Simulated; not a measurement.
The parent structure is Sr in the fcc (Cu type) structure (space group Fm-3m, No. 225; a = 5.923 Å).

The other end (x = 1) is Ca in the fcc (Cu type) structure (space group Fm-3m, No. 225): 40.58 Å³/atom, gap zero.

Calculations: plane-wave PAW DFT at the PBEsol level (unnamed code 420 eV), no spin-orbit coupling, earlier PAW set.

Before the change:

The shortest interatomic distance comes out as 7.914 bohr.

It is then changed as follows: Ca replaces 50.0 % of the Sr, ordered in a cell of 4 atoms (starting symmetry Pmmn) and fully relaxed.

Tabulated Pauling electronegativity and covalent radius: Sr 0.95, 1.95 Å; Ca 1.00, 1.76 Å.

Starting cell:

```yaml
crystal:
  lattice:
    - [0.00000, -2.84914, -2.84914]
    - [-5.69828, 0.00000, 0.00000]
    - [0.00000, 5.69828, -5.69828]
  atoms:
    - { symbol: Ca, position: [0.00000, 0.00000, 0.00000] }
    - { symbol: Sr, position: [0.50000, 0.50000, 0.75000] }
    - { symbol: Sr, position: [0.00000, 0.00000, 0.50000] }
    - { symbol: Ca, position: [0.50000, 0.50000, 0.25000] }
```

Problem. What does the calculation give for the mixing energy and shortest interatomic distance after the change?

Solution. The mixing energy amounts to +0.01 eV/atom (to 0.01 eV only: unlike meshes or grids); the shortest interatomic distance decreases by 0.490 bohr, from 7.914 bohr to 7.424 bohr.

Each cell is one ordered arrangement of few atoms, which overstates ordering effects compared with a random alloy. Stability against distortions was not tested.
